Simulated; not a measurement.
Consider GaN in the zinc blende structure (space group F-43m, No. 216; a = 4.549 Å). Axes: x, y, z lie along the cube axes.

All numbers come from Kohn–Sham DFT with the PBE functional, run with PAW and 420 eV plane waves, spin-orbit coupling left out.

Free-standing slabs (2 atom(s) a layer) normal to [110] with 15 Å of vacuum; in-plane cell held at bulk.

One change was made to it. Results:

```json
[
 {"quantity": "excess energy per area of both faces (slab less bulk energy over the cell's area: twice a surface energy)", "base": "–", "after": "3.35 J/m²"},
 {"quantity": "shortest interatomic distance", "base": "1.970 Å", "after": "1.864 Å"},
 {"quantity": "smallest direct gap", "base": "1.54 eV", "after": "1.71 eV"},
 {"quantity": "gap character", "base": "–", "after": "indirect, Γ–Z (60 % along) → Γ"}
]
```

**Question.** What was done to the base?
A. 2 layers
B. 5 layers
C. 3 layers
D. 4 layers

**Answer.** D, 4 layers. For comparison, the gap character in the other runs: 5 layers gives indirect, Γ–Z (40 % along) → Γ; 3 layers gives indirect, U → Γ; 2 layers gives indirect, k = (0.100, 0.429, 0) in the run's primitive reciprocal basis → Γ.

The excess energy carries the mismatch between the slab's and the bulk's meshes. Whether these cells are dynamically stable was not tested. This is not the structure that GaN has at room temperature and ambient pressure. k-point labels follow each cell's own Brillouin zone.
